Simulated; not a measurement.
We look at the work of separation: the energy to part the stack into its two relaxed parts, divided by the in-plane area. Reaction: cell C → cell A + cell B.

Cell A: a slab of AlCr2C (P6₃/mmc) cut along (0001), 32 atoms, hexagonal cell of 2.84 Å (7.0 Å²), symmetry P3m1 within 0.02 Å, 48.7 Å thick under 16 Å of vacuum, in-plane vectors held at the crystal's; planes from bottom to top: (Al | Cr | C | Cr) × 8, its two faces unlike (dipole correction applied); all atoms within 0.5 Å of the crystal's sites, in a cell too small to show a reconstruction; spin state with PBE: no moments, k-point mesh 15×15×1.
```
CELL_PARAMETERS angstrom
      2.84090     0.00000     0.00000
      1.42045     2.46029     0.00000
      0.00000     0.00000    64.76515
ATOMIC_POSITIONS crystal
  Al 0.33333 0.33333 0.12351
  Al 0.66667 0.66667 0.22169
  Cr 0.66667 0.66667 0.15600
  Cr 0.33333 0.33333 0.18918
  Cr 0.33333 0.33333 0.25421
  Cr 0.66667 0.66667 0.28732
  C  0.00000 0.00000 0.17261
  C  0.00000 0.00000 0.27076
  Al 0.33333 0.33333 0.31985
  Al 0.66667 0.66667 0.41803
  Cr 0.66667 0.66667 0.35238
  Cr 0.33333 0.33333 0.38549
  Cr 0.33333 0.33333 0.45056
  Cr 0.66667 0.66667 0.48367
  C  0.00000 0.00000 0.36894
  C  0.00000 0.00000 0.46712
  Al 0.33333 0.33333 0.51621
  Al 0.66667 0.66667 0.61438
  Cr 0.66667 0.66667 0.54874
  Cr 0.33333 0.33333 0.58185
  Cr 0.33333 0.33333 0.64692
  Cr 0.66667 0.66667 0.68003
  C  0.00000 0.00000 0.56530
  C  0.00000 0.00000 0.66347
  Al 0.33333 0.33333 0.71256
  Al 0.66667 0.66667 0.81068
  Cr 0.66667 0.66667 0.74508
  Cr 0.33333 0.33333 0.77819
  Cr 0.33333 0.33333 0.84325
  Cr 0.66667 0.66667 0.87573
  C  0.00000 0.00000 0.76164
  C  0.00000 0.00000 0.86011
```

Cell B: a slab of AlCr2C (P6₃/mmc) cut along (0001), 8 atoms, hexagonal cell of 2.84 Å (7.0 Å²), symmetry P3m1 within 0.02 Å, 10.6 Å thick under 16 Å of vacuum, in-plane vectors held at the crystal's; planes from bottom to top: (Al | Cr | C | Cr) × 2, its two faces unlike (dipole correction applied); all atoms within 0.5 Å of the crystal's sites, in a cell too small to show a reconstruction; spin state with PBE: no moments, k-point mesh 15×15×1.
```
CELL_PARAMETERS angstrom
      2.84090     0.00000     0.00000
      1.42045     2.46029     0.00000
      0.00000     0.00000    26.61830
ATOMIC_POSITIONS crystal
  Al 0.33333 0.33333 0.30068
  Al 0.66667 0.66667 0.53942
  Cr 0.66667 0.66667 0.37972
  Cr 0.33333 0.33333 0.46045
  Cr 0.33333 0.33333 0.61864
  Cr 0.66667 0.66667 0.69765
  C  0.00000 0.00000 0.42014
  C  0.00000 0.00000 0.65964
```

Cell C: a slab of AlCr2C (P6₃/mmc) cut along (0001), 40 atoms, hexagonal cell of 2.84 Å (7.0 Å²), symmetry P3m1 within 0.02 Å, 61.4 Å thick under 16 Å of vacuum, in-plane vectors held at the crystal's; planes from bottom to top: (Al | Cr | C | Cr) × 10, its two faces unlike (dipole correction applied); all atoms within 0.5 Å of the crystal's sites, in a cell too small to show a reconstruction; spin state with PBE: no moments, k-point mesh 15×15×1.
```xyz
40
Lattice="2.8409 0.0000 0.0000 1.4204 2.4603 0.0000 0.0000 0.0000 77.4808" Properties=species:S:1:pos:R:3 pbc="T T T"
Al     1.4204     0.8201     7.9965
Al     2.8409     1.6402    14.3552
Cr     2.8409     1.6402    10.1010
Cr     1.4204     0.8201    12.2501
Cr     1.4204     0.8201    16.4616
Cr     2.8409     1.6402    18.6060
C      0.0000     0.0000    11.1771
C      0.0000     0.0000    17.5338
Al     1.4204     0.8201    20.7130
Al     2.8409     1.6402    27.0715
Cr     2.8409     1.6402    22.8199
Cr     1.4204     0.8201    24.9645
Cr     1.4204     0.8201    29.1787
Cr     2.8409     1.6402    31.3233
C      0.0000     0.0000    23.8922
C      0.0000     0.0000    30.2510
Al     1.4204     0.8201    33.4305
Al     2.8409     1.6402    39.7898
Cr     2.8409     1.6402    35.5378
Cr     1.4204     0.8201    37.6825
Cr     1.4204     0.8201    41.8971
Cr     2.8409     1.6402    44.0418
C      0.0000     0.0000    36.6101
C      0.0000     0.0000    42.9694
Al     1.4204     0.8201    46.1490
Al     2.8409     1.6402    52.5080
Cr     2.8409     1.6402    48.2562
Cr     1.4204     0.8201    50.4009
Cr     1.4204     0.8201    54.6151
Cr     2.8409     1.6402    56.7596
C      0.0000     0.0000    49.3286
C      0.0000     0.0000    55.6874
Al     1.4204     0.8201    58.8667
Al     2.8409     1.6402    65.2216
Cr     2.8409     1.6402    60.9732
Cr     1.4204     0.8201    63.1176
Cr     1.4204     0.8201    67.3310
Cr     2.8409     1.6402    69.4350
C      0.0000     0.0000    62.0453
C      0.0000     0.0000    68.4230
```

All numbers come from an electronic-structure code, plane waves with PAW, the program's default PAW set, cutoff 420 eV. The structures are at rest with PBE, within the held lattices. Neutral cells; Fermi-Dirac smearing of at most 0.10 eV in the solids, energies taken to zero width. Larger cells are relaxed from a start prepared with the learned potential CHGNet, on a coarser mesh till forces fall under 0.03 eV/Å, which some starts already meet. A dispersion term (D3(BJ), or D4 for r2SCAN) was computed beside these levels and is taken off wherever the name lacks it. Nuclei at rest; no vibrational terms. No structure search was made; lower ones may exist. No correction for cell size.

**Question.** What value does PBE give?

**Answer.** 4.72 J/m², for cell C → cell A + cell B.
